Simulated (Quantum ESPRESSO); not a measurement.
**Convergence series on Ti₃As (Pm-3n, 8 atoms in the cell)**

```
CELL_PARAMETERS angstrom
      5.02177     0.00000     0.00000
      0.00000     5.02177     0.00000
      0.00000     0.00000     5.02177
ATOMIC_POSITIONS crystal
  Ti 0.50000 0.25000 0.00000
  Ti 0.50000 0.75000 0.00000
  Ti 0.25000 0.00000 0.50000
  Ti 0.75000 0.00000 0.50000
  Ti 0.00000 0.50000 0.25000
  Ti 0.00000 0.50000 0.75000
  As 0.50000 0.50000 0.50000
  As 0.00000 0.00000 0.00000
```

Method of the run: PBEsol, PseudoDojo standard norm-conserving (PBESOL) pseudopotentials (plane waves; Quantum ESPRESSO).

The starting cell comes from a database of computed structures (which also holds hypothetical and non-ambient phases and stackings), without a prior relaxation at this level. Spin polarisation is off, so a magnetic state, if there is one, cannot be reached. In the base run, with a pressure of about -5 GPa the cell is away from its equilibrium volume at this level.

Held fixed: ecutwfc = 85 Ry; occupations = smearing; smearing = methfessel-paxton; degauss = 0.0147 Ry; potentials = {Ti: Ti.upf, As: As.upf}; conv_thr = 1e-10 Ry; mixing_beta = 0.4.

ΔF is the free energy per atom less that of the last row (automatic 9 9 9 0 0 0).

The series runs over K_POINTS = automatic 1 1 1 0 0 0; automatic 2 2 2 0 0 0; automatic 3 3 3 0 0 0; automatic 4 4 4 0 0 0; automatic 5 5 5 0 0 0; automatic 6 6 6 0 0 0; automatic 9 9 9 0 0 0.

Problem. From which setting on does the energy stay within 2 meV/atom of the last one?

Solution. From K_POINTS = automatic 4 4 4 0 0 0 on; the one before it is off by 13 meV/atom.

```tsv
K_POINTS	ΔF (meV/atom)	pressure (GPa)	k-points	plane waves
automatic 1 1 1 0 0 0	-635.5	-13.82	1	11123
automatic 2 2 2 0 0 0	-50.4	-5.17	4	11360
automatic 3 3 3 0 0 0	13.4	-4.63	4	11344
automatic 4 4 4 0 0 0	0.23	-4.98	10	11360
automatic 5 5 5 0 0 0	-0.54	-5.12	10	11347
automatic 6 6 6 0 0 0	0.64	-5.02	20	11360
automatic 9 9 9 0 0 0	0.00	-5.06	35	11353
```
